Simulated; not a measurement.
System: C vacancy in 4H silicon carbide strained by -1.5 % along x and y, z held (charge state +2). The step: a nearby C atom hops onto the vacant site; the atom moves 3.02 Å along (-0.99, -0.99, 0.00) of the unit cell; the moving atom starts with neighbours Si at 1.85, Si at 1.88, Si at 1.89, Si at 1.90 Å and ends with Si at 1.85, Si at 1.88, Si at 1.89, Si at 1.90 Å. DFT values are from the program (plane-wave PAW, 420 eV unless said) in a cell of 72 host sites, spin-restricted, static, with no finite-size correction. The charge state is imposed; whether it is stable for some Fermi level was not computed. Forms of the defect that were not tried may lie lower. For the PBE band: the saddle point's order was not checked.

```tsv
Level	Forward barrier (eV)	Cost of the band or of the saddle's single point
CHGNet universal potential (has no charge state), its own band	2.76	-
PBE, a 2×2×2 k-point mesh shifted by half a step along c, band relaxed	5.25	around 24 core-minutes (rough)
```

The program is an electronic-structure code.
